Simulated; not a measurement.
## Pressure series in ZnSnP2

Consider ZnSnP$_{2}$ in the chalcopyrite structure (space group I-42d, No. 122; a = 5.7024 Å, c = 11.4360 Å).

Cell and atoms are relaxed at each pressure.

The values are results of an electronic-structure code, PBE, PAW, cutoff 420 eV, no SOC, earlier PAW set, not measurements.

Computed cases, in order: pressure −2 GPa; pressure −1 GPa; 0 GPa (base); pressure 1.8 GPa; pressure 4.2 GPa; pressure 9 GPa; pressure 18 GPa; pressure 45 GPa; pressure 60 GPa.

### Question
Between which two neighbouring cases does the gap turn between direct and indirect?

### Answer
Between pressure 4.2 GPa (0.95 eV, direct at Γ) and pressure 9 GPa (1.16 eV, indirect, Γ → M–S (33 % along)). The whole series: pressure −2 GPa: 0.51 eV, direct at Γ; pressure −1 GPa: 0.60 eV, direct at Γ; 0 GPa (base): 0.68 eV, direct at Γ; pressure 1.8 GPa: 0.80 eV, direct at Γ; pressure 4.2 GPa: 0.95 eV, direct at Γ; pressure 9 GPa: 1.16 eV, indirect, Γ → M–S (33 % along); pressure 18 GPa: 0.98 eV, indirect, Γ → M–S (33 % along); pressure 45 GPa: 0.49 eV, indirect, Γ → M; pressure 60 GPa: 0.22 eV, indirect, Γ → M.

Load acts through the strain it causes; cell and atoms are relaxed under it. No phonon test of stability was made. No other phases were tried under pressure. The zero or small gap of ZnSnP2 under pressure 60 GPa can change with the level of theory.
